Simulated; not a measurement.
Band offsets of CdS less MgSe at a (110) junction, both in the zinc blende type (MgSe and CdS held in this type, which need not be the stable form) on the lattice of MgSe, plain interfaces, from a 7/7 superlattice relaxed at PBE. Every level ran on that geometry; hybrids on coarser meshes.

Values marked by level come from PBE (plane waves to 420 eV, PAW); HSE06 (plane waves to 420 eV, PAW). Geometries and values that name no level are of the first. Scalar-relativistic, without spin–orbit coupling; PBE gaps are too small against experiment. Its k-point mesh 6×4×1, Fermi–Dirac width 0.01 eV. HSE06 ran on meshes of its own (5×4×5, 4×3×1); its edges and gaps are taken over the mesh and over extra points off it, mostly where PBE has its edges.

```csv
level,valence offset (eV),conduction offset (eV),alignment
PBE,+0.34,–,–
"HSE06 edges, PBE line-up",[?],[?],[?]
HSE06,[?],[?],–
```

Q: Some entries are withheld; supply them.

A: 
- HSE06 edges, PBE line-up, valence offset (eV): +0.35
- HSE06 edges, PBE line-up, conduction offset (eV): -1.20
- HSE06 edges, PBE line-up, alignment: type I
- HSE06, valence offset (eV): +0.30
- HSE06, conduction offset (eV): -1.24

Against the last row, PBE's valence offset differs by +0.04 eV (PBE less that row).
